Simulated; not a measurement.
Start from SnO (space group P4/nmm, No. 129; a = 3.769 Å, c = 4.557 Å; layered, stacked along the Cartesian z axis; relaxed with 0.1 eV smearing). Axes: x, y, z lie along a, b, c of the conventional cell.

Method: PBEsol-D3(BJ), PAW, 420 eV (scalar-relativistic without spin-orbit coupling).

Modification: the cell is scaled by 0.9823 in all directions, atoms relaxed at fixed cell.

Problem. Predict the stress tensor and what it implies for the stiffness.

Solution. Stress of the strained cell less that of the base (GPa, compression positive):
```
    4.2     0.0     0.0
    0.0     4.2     0.0
    0.0     0.0     2.2
```

Then B = −ΔP/(ΔV/V₀) with ΔV/V₀ = -0.0522 gives secant stiffness values (nonlinear terms included at this strain): B (at held cell shape, above the free-shape value) ≈ 68 GPa.

As a check, the harmonic strain energy −½ V₀ Δσ:ε is 9.5 meV/atom; the computed energy rise is 8.8 meV/atom.

Whether these cells are dynamically stable was not tested. The final runs are not spin-polarised. At this level both cells are metallic, with overlapping bands, whereas real SnO is a semiconductor at ambient pressure; the base cell's c axis is also shorter than measured, so the stiffness is that of layers held too close together.
